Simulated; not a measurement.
Start of a relaxation of (ZnO)6/(CdO)2 wurtzite (11-20) superlattice on CdO (CdO held in this type, which need not be the stable form):

```
CELL_PARAMETERS angstrom
      6.35655     0.00000     0.00000
      0.00000     5.79656     0.00000
      0.00000     0.00000    12.76723
ATOMIC_POSITIONS crystal
  Zn 0.00000 0.00000 0.00000
  O  0.00000 0.37600 0.00000
  Zn 0.66667 0.50000 0.00000
  O  0.66667 0.87600 0.00000
  Zn 0.50000 0.00000 0.11876
  O  0.50000 0.37600 0.11876
  Zn 0.16667 0.50000 0.11876
  O  0.16667 0.87600 0.11876
  Zn 0.00000 0.00000 0.23752
  O  0.00000 0.37600 0.23752
  Zn 0.66667 0.50000 0.23752
  O  0.66667 0.87600 0.23752
  Zn 0.50000 0.00000 0.35627
  O  0.50000 0.37600 0.35627
  Zn 0.16667 0.50000 0.35627
  O  0.16667 0.87600 0.35627
  Zn 0.00000 0.00000 0.47503
  O  0.00000 0.37600 0.47503
  Zn 0.66667 0.50000 0.47503
  O  0.66667 0.87600 0.47503
  Zn 0.50000 0.00000 0.59379
  O  0.50000 0.37600 0.59379
  Zn 0.16667 0.50000 0.59379
  O  0.16667 0.87600 0.59379
  Cd 0.00000 0.00000 0.72503
  O  0.00000 0.37600 0.72503
  Cd 0.66667 0.50000 0.72503
  O  0.66667 0.87600 0.72503
  Cd 0.50000 0.00000 0.86876
  O  0.50000 0.37600 0.86876
  Cd 0.16667 0.50000 0.86876
  O  0.16667 0.87600 0.86876
```

The numbers are results of PBE (plane waves to 420 eV, PAW), not measurements. Scalar-relativistic, without spin–orbit coupling. Its k-point mesh 5×5×3, Fermi–Dirac width 0.01 eV.

Held fixed: cell quantities a, b, angles; free forces relaxed under 0.02 eV/Å.

Task: What does it relax into, and how much energy is released?

Result: The energy falls by 1.130 eV, and the end has space group Pca2_1, which the start had and the run cannot lower.

```
CELL_PARAMETERS angstrom
      6.35655     0.00000     0.00000
      0.00000     5.79656     0.00000
      0.00000     0.00000    12.67401
ATOMIC_POSITIONS crystal
  Zn 0.99014 0.00525 0.99926
  O  0.97712 0.36510 0.00213
  Zn 0.67653 0.50525 0.99926
  O  0.68955 0.86510 0.00213
  Zn 0.49688 0.99476 0.11844
  O  0.48488 0.36391 0.11572
  Zn 0.16978 0.49476 0.11844
  O  0.18179 0.86391 0.11572
  Zn 0.99726 0.99207 0.23623
  O  0.98705 0.36203 0.23801
  Zn 0.66941 0.49207 0.23623
  O  0.67961 0.86203 0.23801
  Zn 0.49726 0.99207 0.35756
  O  0.48705 0.36203 0.35579
  Zn 0.16941 0.49207 0.35756
  O  0.17961 0.86203 0.35579
  Zn 0.99688 0.99476 0.47535
  O  0.98488 0.36391 0.47807
  Zn 0.66978 0.49476 0.47535
  O  0.68179 0.86391 0.47807
  Zn 0.49014 0.00525 0.59453
  O  0.47712 0.36510 0.59166
  Zn 0.17653 0.50525 0.59453
  O  0.18955 0.86510 0.59166
  Cd 0.99474 0.01529 0.72458
  O  0.01163 0.40560 0.72133
  Cd 0.67192 0.51529 0.72458
  O  0.65504 0.90560 0.72133
  Cd 0.49474 0.01529 0.86921
  O  0.51163 0.40560 0.87246
  Cd 0.17192 0.51529 0.86921
  O  0.15504 0.90560 0.87246
```
